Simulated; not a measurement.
Take SiC (space group P6_3mc, No. 186; a = 3.0781 Å, c = 10.0762 Å) as the base.

Modification: cell and atoms relaxed at a pressure of 60 GPa.

Levels (PAW, earlier PAW set): PBEsol (420 eV, no spin-orbit coupling); r2SCAN (500 eV, without spin-orbit coupling); HSE06 (420 eV, no SOC); PBEsol+SOC (420 eV, noncollinear with spin-orbit coupling).

One geometry, relaxed with PBEsol, under each level:

The valence-band top lists the three highest levels at Γ (Kramers pairs under SOC), from the VBM.

```json
[
 {"level": "PBEsol", "band gap": "2.14 eV", "lowest conduction level above the VBM at special points": "M 2.14 eV; L 2.66 eV; H 3.16 eV; K 3.94 eV", "valence-band top at Γ": "0.00, 0.00, -0.04 eV", "pressure": "600.0 kbar"},
 {"level": "r2SCAN", "band gap": "2.66 eV", "lowest conduction level above the VBM at special points": "M 2.66 eV; L 3.21 eV; H 3.77 eV; K 4.55 eV", "valence-band top at Γ": "–", "pressure": "613.3 kbar"},
 {"level": "HSE06", "band gap": "3.22 eV", "lowest conduction level above the VBM at special points": "M 3.22 eV; L 3.76 eV; H 4.32 eV; Γ 8.12 eV", "valence-band top at Γ": "–", "pressure": "–"},
 {"level": "PBEsol+SOC", "band gap": "2.14 eV", "lowest conduction level above the VBM at special points": "M 2.14 eV; L 2.65 eV; H 3.16 eV; K 3.93 eV", "valence-band top at Γ": "0.00, -0.01, -0.04 eV", "pressure": "600.0 kbar"}
]
```

Single points use the geometry relaxed with PBEsol. Their cutoffs differ, which shifts pressures a little. The hybrid gap comes from the SCF mesh plus the semilocal run's edge points and a few special points and is an upper bound. The spin-orbit shifts are approximate. Load acts through the strain it causes; cell and atoms are relaxed under it. No phonon test of stability was made. Competing high-pressure phases were not computed.
